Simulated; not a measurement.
# Response to strain in BN

Start from BN in the h-BN type structure (space group P6_3/mmc, No. 194; layered, stacked along the Cartesian z axis).

```
CELL_PARAMETERS angstrom
      2.49975     0.00000     0.00000
     -1.24987     2.16485     0.00000
      0.00000     0.00000     6.52535
ATOMIC_POSITIONS crystal
  B  0.33333 0.66667 0.25000
  B  0.66667 0.33333 0.75000
  N  0.33333 0.66667 0.75000
  N  0.66667 0.33333 0.25000
```

Cartesian axes are those of the cell as printed.

Strains are applied to the cell and any free atomic positions relax; under stress the whole cell relaxes.

Levels (PAW, earlier PAW set): r2SCAN+rVV10 (500 eV, no spin-orbit coupling); HSE06 (420 eV, no spin-orbit coupling).

Band gaps by level, all at the geometries relaxed with r2SCAN+rVV10:

| case | r2SCAN+rVV10 | HSE06 |
|---|---|---|
| base | 4.74 eV | 5.52 eV |
| uniaxial strain ε_xx = −0.88 % | 4.72 eV | … |
| uniaxial strain ε_yy = −0.84 % | 4.73 eV | 5.52 eV |
| tensor shear ε_yz = +1.84 % | 4.72 eV | … |
| uniaxial stress, 8 GPa compression along x | 4.71 eV | … |
| strain tensor (xx, yy, zz, yz, xz, xy) = (+0.44, +0.73, −2.27, −0.31, +0.60, −0.15) % | 4.66 eV | … |

Q: Some entries are withheld; estimate them.

A: 
- uniaxial strain ε_xx = −0.88 %, HSE06: 5.50 eV
- tensor shear ε_yz = +1.84 %, HSE06: 5.51 eV
- uniaxial stress, 8 GPa compression along x, HSE06: 5.49 eV
- strain tensor (xx, yy, zz, yz, xz, xy) = (+0.44, +0.73, −2.27, −0.31, +0.60, −0.15) %, HSE06: 5.44 eV

Single points use the geometry relaxed with r2SCAN+rVV10. The hybrid gap comes from the SCF mesh plus the semilocal run's edge points and a few special points and is an upper bound. Stability under load was not tested beyond the relaxation.
